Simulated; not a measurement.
An input (PBE, PAW, cutoff 420 eV, spin-orbit coupling left out, earlier PAW set):

Input:
```yaml
crystal:
  lattice:
    - [0, 2.9953906459, 2.9953906459]
    - [2.9953906459, 0, 2.9953906459]
    - [2.9953906459, 2.9953906459, 0]
  atoms:
    - { symbol: Rh, position: [0.75, 0.75, 0.75] }
    - { symbol: In, position: [0, 0, 0] }
basis: { ecutwfc: 420, ecutrho_ratio: 4, xc_grid: 2, fft_grid_basis: typed }
kpoints: { mp_grid: { grid: [13, 13, 13] } }
hamiltonian:
  xc: pbe
  dispersion: none
  pseudopotentials: { paw: { folder: ./paw }, kind: paw }
scf: { occupations: { method: fermi_dirac, width: 0.05 }, convergence: { dr2_threshold: 0.0000000002 } }
output: { forces: true, stress: true }
checkpoint: { write: state.ck, write_every: 1000 }
```

Problem. Which symmetry and how many k-points will the program report, and about how many plane waves at Γ?

Solution. Space group F-43m (ITA 216) with 24 operations, k-points 84 of 2197, and 1067 plane waves at Γ.

No phonon test of stability was made. All final runs are without spin polarisation. The cell was made from InP by this change: P → Rh; the result is a hypothetical phase, not in the database extracts checked.
